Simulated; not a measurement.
The reference is SnO (space group P4/nmm, No. 129; a = 3.837 Å, c = 4.759 Å; layered, stacked along the Cartesian z axis). Axes: x, y, z lie along a, b, c of the conventional cell.

Perturbation: the cell is stretched by 1.80 % along x with no lateral relaxation, atoms relaxed at fixed cell.

Computed with PBE-D3(BJ) (PAW; 420 eV plane waves; no spin-orbit coupling).

Task: Give the band edges at the high-symmetry points of the new zone, measured from its valence-band maximum.

Result: 
| point | valence edge (eV) | conduction edge (eV) |
|---|---|---|
| Γ | -0.02 | 2.15 |
| X | -2.48 | 3.28 |
| S | -1.75 | 0.16 |
| Y | -2.52 | 3.40 |
| Z | -1.88 | 1.71 |
| U | -1.55 | 2.78 |
| R | -2.32 | 2.49 |
| T | -1.55 | 2.74 |

The gap is 0.16 eV, indirect, Γ–X (20 % along) → S.

The cells carry an imposed strain or load. Stability against distortions was not tested. All final runs are without spin polarisation. The zero or small gap of SnO can change with the level of theory. k-point labels follow each cell's own Brillouin zone.
